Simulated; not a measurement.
How the lattice parameter a of brucite Mg(OH)₂ (model structure) moves with the method

No measured value is used here.

| level (code) | value (Å) |
|---|---|
| LDA | 3.099 |
| PBE | 3.191 |
| PBE-D3(BJ) | 3.159 |
| rVV10 | 3.177 |
| r²SCAN | 3.144 |
| HSE06-D3(BJ) | 3.119 |
| PBE0-D4 | 3.129 |

PBE0-D4: a distance lies near a switch of the dispersion term, which can move the cell. K meshes differ between the levels. The program's density-functional and Hartree–Fock values are scalar-relativistic unless marked +SOC, with PAW data made under PBE.

A model structure was made by putting elements into a prototype or built by hand; here it ended with the formula and space group of a phase in our tables.

The program is a code for electronic structure.
